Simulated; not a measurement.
## Input and output of a self-consistent single point for a (110) slab of FeAl (cut from a parent of space group no. 221; 10 atoms in the cell) (unnamed code)

Method: PBE, PAW files (plane waves; the unnamed code).

The input file:

Unnamed-code input:
```yaml
# AlFe
crystal:
  lattice:
    - [2.849763, 0.000000, 0.000000]
    - [0.000000, 4.030173, 0.000000]
    - [0.000000, 0.000000, 20.230700]
  atoms:
    - { symbol: Al, position: [0.500000, 0.096154, 0.296579] }
    - { symbol: Al, position: [0.500000, 0.596154, 0.398286] }
    - { symbol: Al, position: [0.500000, 0.096154, 0.499998] }
    - { symbol: Al, position: [0.500000, 0.596154, 0.601709] }
    - { symbol: Al, position: [0.500000, 0.096154, 0.703421] }
    - { symbol: Fe, position: [0.000000, 0.596154, 0.296579] }
    - { symbol: Fe, position: [0.000000, 0.096154, 0.398286] }
    - { symbol: Fe, position: [0.000000, 0.596154, 0.499998] }
    - { symbol: Fe, position: [0.000000, 0.096154, 0.601709] }
    - { symbol: Fe, position: [0.000000, 0.596154, 0.703421] }
basis:
  ecutwfc: 420.0 eV
kpoints:
  mp_grid: { grid: [11, 8, 1] }
hamiltonian:
  xc: pbe
  pseudopotentials: { paw: { folder: ./paw }, kind: paw }
scf:
  occupations: { method: fermi_dirac, width: 0.1 eV }
output:
  forces: true
  eigenvalues: true
  stress: true
```

Log, with long lists cut:

```
WARN the atoms were moved onto the symmetric positions of the space group found under crystal.symmetry.tolerance 1.0e-5 (fractional …
WARN dft: RAYON_NUM_THREADS=1 ignored (pool sized by the plan → 1); use --threads N
Pseudopotentials: kind: paw
Pseudopotential: Al, paw, valence charge 3
Pseudopotential: Fe, paw, valence charge 16
Crystal: 10 atoms, lattice volume = 232.350 Å³
Basis set: ecut = 420 eV, 4559 PW (Γ), exchange–correlation on 40×54×288 points (8 copies of the dense FFT grid, shifted against one another)
Bands: 58, of which v1, the nominal top of the filled ones, is band 48 counted from 1 (47 counted from 0)
Symmetry: 8 space group operations
Space group: Pmmm (ITA 47), of the structure as read, at distance tolerance 6.1e-5 Å
k-points: 30 of 88
Initial density: superposition of atomic densities (neutral atoms: chi_scale 0, normalization atom)
Initial wavefunctions: pseudopotential atomic-orbital guess
Eigensolver: davidson
Functional: x = pbe(κ = 0.804, μ = 0.2195149727645171), c = pbe(β = 0.06672455060314922)
SCF iter   1: F=—  HF=-25095.700785 eV  |F-HF|=—  |Δ(HF+E_count)|=         —  Δρ=8.69e-2  dr2=8.48e1  ethr=3.10e-3  ⟨swp⟩=9.6  Hψ=8141  notcnv=0
all-band conjugate gradients solve this SCF's bands
preconditioner: auto → LDOS
SCF iter   2: F=—  HF=-25094.293960 eV  |F-HF|=—  |Δ(HF+E_count)|=    1.41e0  Δρ=1.68e-1  dr2=1.73e2  ethr=3.10e-3  ⟨swp⟩=9.0  Hψ=6594  notcnv=0  defer=3
SCF iter   3: F=—  HF=-25089.970925 eV  |F-HF|=—  |Δ(HF+E_count)|=    4.32e0  Δρ=3.14e-2  dr2=6.39e0  ethr=3.10e-3  ⟨swp⟩=6.9  Hψ=4859  notcnv=0  defer=1
SCF iter   4: F=—  HF=-25089.821567 eV  |F-HF|=—  |Δ(HF+E_count)|=   1.49e-1  Δρ=1.46e-2  dr2=7.52e-1  ethr=3.10e-3  ⟨swp⟩=3.6  Hψ=2591  notcnv=0  defer=4
SCF iter   5: F=—  HF=-25089.787358 eV  |F-HF|=—  |Δ(HF+E_count)|=   3.42e-2  Δρ=4.88e-3  dr2=5.20e-2  ethr=7.92e-4  ⟨swp⟩=3.4  Hψ=2917  notcnv=0  defer=2
SCF iter   6: F=—  HF=-25089.789169 eV  |F-HF|=—  |Δ(HF+E_count)|=   1.81e-3  Δρ=3.48e-3  dr2=3.84e-2  ethr=5.48e-5  ⟨swp⟩=2.4  Hψ=2811  notcnv=0  defer=3
SCF iter   7: F=—  HF=-25089.788387 eV  |F-HF|=—  |Δ(HF+E_count)|=   7.82e-4  Δρ=2.10e-3  dr2=1.84e-2  ethr=4.04e-5  ⟨swp⟩=1.1  Hψ=1758  notcnv=0  defer=2
SCF iter   8: F=—  HF=-25089.788277 eV  |F-HF|=—  |Δ(HF+E_count)|=   1.10e-4  Δρ=3.86e-4  dr2=9.22e-4  ethr=1.93e-5  ⟨swp⟩=1.0  Hψ=1739  notcnv=0  defer=2
SCF iter   9: F=—  HF=-25089.788338 eV  |F-HF|=—  |Δ(HF+E_count)|=   6.11e-5  Δρ=2.55e-4  dr2=1.59e-4  ethr=9.71e-7  ⟨swp⟩=2.0  Hψ=2448  notcnv=0  defer=2
SCF iter  10: F=—  HF=-25089.788351 eV  |F-HF|=—  |Δ(HF+E_count)|=   1.26e-5  Δρ=3.19e-4  dr2=2.26e-4  ethr=1.68e-7  ⟨swp⟩=2.1  Hψ=2743  notcnv=0  defer=2
SCF iter  11: F=—  HF=-25089.788349 eV  |F-HF|=—  |Δ(HF+E_count)|=   1.97e-6  Δρ=2.01e-4  dr2=8.62e-5  ethr=1.68e-7  ⟨swp⟩=1.0  Hψ=1739  notcnv=0  defer=2
SCF iter  12: F=—  HF=-25089.788486 eV  |F-HF|=—  |Δ(HF+E_count)|=   1.37e-4  Δρ=4.99e-5  dr2=8.94e-6  ethr=9.07e-8  ⟨swp⟩=2.0  Hψ=2272  notcnv=0  defer=2
SCF iter  13: F=-25089.788486 eV  HF=-25089.788486 eV  |F-HF|=2.09e-8  |Δ(HF+E_count)|=   2.92e-7  Δρ=5.28e-6  dr2=7.73e-8  ethr=1.05e-10  ⟨swp⟩=11.8  Hψ=10221  notcnv=0
SCF 1 converged in 13 iterations: F = -25089.788486 eV  dr2 = 7.73e-8
SCF converged after 13 iterations
Free energy (F): -25089.788486 eV
Harris-Foulkes:  -25089.788486 eV  (|F-HF|=2.09e-8)
Internal energy: -25089.261204 eV  (E = F + TS)
E sigma→0 (E₀):  -25089.524845 eV
Entropy (-TS):   -0.527283 eV (-52.728 meV/atom)
Fermi energy:    4.898221 eV
--- Per-component energies (eV) ---
  E_band       = -2090.475898
  E_kinetic    = 1793.484226
  E_local      = -73509.210687  (includes V_loc(G=0)·N_el)
  E_nonlocal   = 1501.625313
  E_hartree    = 35321.418869
  E_xc         = -746.689234
  E_vxc        = -862.964669  (∫ρ·V_xc dr)
  E_paw        = -9262.473129  (= ΣΔE_a)
  E_vpaw       = -1656.205551  (= ΣTr[D̂ρ^β])
  E_aug_tail   = -0.005230  (compensation charges beyond the density's cutoff)
  E_ewald      = 19812.588668
  E_smearing   = -0.527283  (= −TS)
  E_closure    = 0.000000  (closes the sum)
  Σ components = -25089.788486   (vs F -25089.788486, Δ=0.00e0)
--- Forces (eV/Å), atoms counted from 1 ---
  atom   1  Al     0.00000000     0.00000000    -0.16627266
  atom   2  Al     0.00000000    -0.00000000     0.01277576
  atom   3  Al     0.00000000     0.00000000     0.00000000
  atom   4  Al     0.00000000    -0.00000000    -0.01277576
  atom   5  Al     0.00000000     0.00000000     0.16627266
  atom   6  Fe     0.00000000    -0.00000000     0.39427449
  atom   7  Fe     0.00000000    -0.00000000     0.09313945
  atom   8  Fe     0.00000000     0.00000000     0.00000000
  atom   9  Fe     0.00000000    -0.00000000    -0.09313945
  atom  10  Fe     0.00000000    -0.00000000    -0.39427449
  max |Σ_I F_I| component: 5.55e-17 eV/Å
--- Stress (GPa, compression-positive) ---
       -2.076287       0.000000       0.000000
        0.000000      -0.704059       0.000000
        0.000000       0.000000      -1.594574
  P = ⅓ Tr σ = -1.4583 GPa (-14.583 kbar)
  The stress holds the Pulay correction. Without it, at fixed plane waves, as pw.x and ABINIT print it: P = -1.5099 GPa
--- Band table (eV; the first three rows and the last of 30) ---
  k-point 0: bands = ["-81.2874", "-81.2857", "-81.2795", "-81.2582", "-81.2582", "-47.4279", "-47.4171", "-47.4165", "-47.4049", "-47.4034", "-47.4034", "-47.3979", "-47.3867", "-47.3788", "-47.3750", "-47.3397", "-47.3336", "-47.3316", "-47.2530", [...]
  k-point 1: bands = ["-81.2872", "-81.2857", "-81.2797", "-81.2582", "-81.2582", "-47.4268", "-47.4225", "-47.4118", "-47.4100", "-47.4034", "-47.4034", "-47.3905", "-47.3905", "-47.3806", "-47.3726", "-47.3395", "-47.3336", "-47.3318", "-47.2531", [...]
  k-point 2: bands = ["-81.2866", "-81.2856", "-81.2802", "-81.2583", "-81.2583", "-47.4259", "-47.4257", "-47.4169", "-47.4079", "-47.4034", "-47.4034", "-47.3926", "-47.3860", "-47.3815", "-47.3706", "-47.3389", "-47.3336", "-47.3325", "-47.2533", [...]
  k-point 29: bands = ["-81.2804", "-81.2804", "-81.2760", "-81.2534", "-81.2534", "-47.4660", "-47.4660", "-47.4237", "-47.4174", "-47.4106", "-47.4033", "-47.4027", "-47.3988", "-47.3987", "-47.3914", "-47.3775", "-47.3678", "-47.3673", [...]
```

The run converged in 13 iterations.

The starting cell has typed, rounded lattice constants, without a prior relaxation at this level. The slab is cut from that crystal, and its faces are unrelaxed. Its lattice was rescaled in the plane by a random factor within 2.5 % of one. Spin polarisation is off.
